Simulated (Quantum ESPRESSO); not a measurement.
Quantum ESPRESSO run on MgH₂ (Cmm2, 6 atoms in the cell): self-consistent single point.

Method: PBE, GBRV 1.5 ultrasoft (PBE) pseudopotentials (plane waves; Quantum ESPRESSO).

```
CELL_PARAMETERS angstrom
      4.53356     0.00000     0.00000
      0.00000     4.53356     0.00000
      0.00000     0.00000     3.02906
ATOMIC_POSITIONS crystal
  Mg 0.00000 0.00000 0.01651
  Mg 0.50000 0.50000 0.50000
  H  0.30400 0.30400 0.00000
  H  0.80400 0.19600 0.50000
  H  0.19600 0.80400 0.50000
  H  0.69600 0.69600 0.00000
```

Reference input (self-consistent single point, DFT, PBE, plane waves, GBRV 1.5 ultrasoft (PBE) pseudopotentials): ecutwfc = 40 Ry; ecutrho = 200 Ry; occupations = smearing; smearing = fermi-dirac; degauss = 0.000734986 Ry; potentials = {Mg: mg_pbe_v1.4.uspp.F.UPF, H: h_pbe_v1.4.uspp.F.UPF}; K_POINTS = automatic 3 3 5 0 0 0; conv_thr = 1e-10 Ry. This run's input differs from it in these lines:

```diff
@@ -37,3 +37,3 @@
 K_POINTS automatic
-3 3 5  0 0 0
+6 6 9  0 0 0
```

Output (repeated stretches shortened):

```
     Self-consistent Calculation

     iteration #  1     ecut=    40.00 Ry     beta= 0.70

---- Real-time Memory Report at c_bands before calling an iterative solver
           115 MiB given to the printing process from OS
            50 MiB allocation reported by mallinfo(arena+hblkhd)
------------------

     total energy              =    -255.29572303 Ry
     estimated scf accuracy    <       0.55441615 Ry

     iteration #  2     ecut=    40.00 Ry     beta= 0.70

---- Real-time Memory Report at c_bands before calling an iterative solver
           150 MiB given to the printing process from OS
   [... lines left out ...]

---- Real-time Memory Report at c_bands before calling an iterative solver
           153 MiB given to the printing process from OS
            61 MiB allocation reported by mallinfo(arena+hblkhd)
------------------

     total energy              =    -255.39308703 Ry
     estimated scf accuracy    <          1.2E-10 Ry

     iteration #  9     ecut=    40.00 Ry     beta= 0.70

---- Real-time Memory Report at c_bands before calling an iterative solver
           154 MiB given to the printing process from OS
            61 MiB allocation reported by mallinfo(arena+hblkhd)
------------------
     End of self-consistent calculation

     the Fermi energy is     1.8645 ev

!    total energy              =    -255.39308703 Ry
     estimated scf accuracy    <          3.4E-13 Ry
     smearing contrib. (-TS)   =      -0.00000000 Ry
     internal energy E=F+TS    =    -255.39308703 Ry

     convergence has been achieved in   9 iterations

     Forces acting on atoms (cartesian axes, Ry/au):

     atom    1 type  1   force =     0.00000000    0.00000000   -0.00923225
     atom    2 type  1   force =     0.00000000    0.00000000    0.00011874
     atom    3 type  2   force =     0.00046856    0.00046856    0.00033540
     atom    4 type  2   force =     0.00018781   -0.00018781    0.00422136
     atom    5 type  2   force =    -0.00018781    0.00018781    0.00422136
     atom    6 type  2   force =    -0.00046856   -0.00046856    0.00033540

     Total force =     0.011051     Total SCF correction =     0.000001

          total   stress  (Ry/bohr**3)                   (kbar)     P=       -6.31
  -0.00003469  -0.00000255   0.00000000           -5.10       -0.38        0.00
  -0.00000255  -0.00003469   0.00000000           -0.38       -5.10        0.00
   0.00000000   0.00000000  -0.00005938            0.00        0.00       -8.74

   JOB DONE.
```

The run converged in 9 iterations. Against the reference run the free energy goes down by 1.1 meV/atom, the pressure moves little (-0.59 to -0.63 GPa), the largest force stays at 0.237 eV/Å and the gap on the mesh goes from 4.171 to 3.867 eV.

The starting cell has typed, rounded lattice constants, without a prior relaxation at this level. Its lattice was rescaled by up to half a per cent. One atom was moved a little off its site on purpose. Another mesh or the band path of this cell gives a smaller gap, so this value is not converged in the mesh.
